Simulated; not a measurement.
**Te: element substitutions**

Take Te (space group P3_121, No. 152; a = 4.317 Å, c = 5.955 Å; made of chains) as the base.

Each row replaces one element on all its sites; cell and atoms are relaxed. All four substituted cells lose the chain structure on relaxing and end in denser-packed structures with one atom per primitive cell.

All numbers come from an electronic-structure code, PBEsol, PAW, cutoff 420 eV, without spin-orbit coupling, earlier PAW set.

| change | shortest interatomic distance | density |
|---|---|---|
| base | 2.908 Å | 6.61 g/cm³ |
| Te → W | 2.718 Å | 18.96 g/cm³ |
| Te → Sn | ___ | 7.08 g/cm³ |
| Te → Pd | ___ | 12.14 g/cm³ |
| Te → Ge | 2.668 Å | ___ |

**Question.** Some entries are withheld; estimate them.

**Answer.** 
- Te → Sn, shortest interatomic distance: 3.032 Å
- Te → Pd, shortest interatomic distance: 2.740 Å
- Te → Ge, density: 6.35 g/cm³

Whether these cells are dynamically stable was not tested. As relaxed here, W, Sn and Ge are hypothetical phases, not in the database extracts checked. All final runs are without spin polarisation. W (to R-3m), Sn (to R-3m), Pd (to Fm-3m) and Ge (to Pm-3m) left the parent's structure type on relaxing: Pd became face-centred cubic and Ge simple cubic, so the rows compare different structures, not one chain structure with different elements. No dispersion term is included in the PBEsol runs.
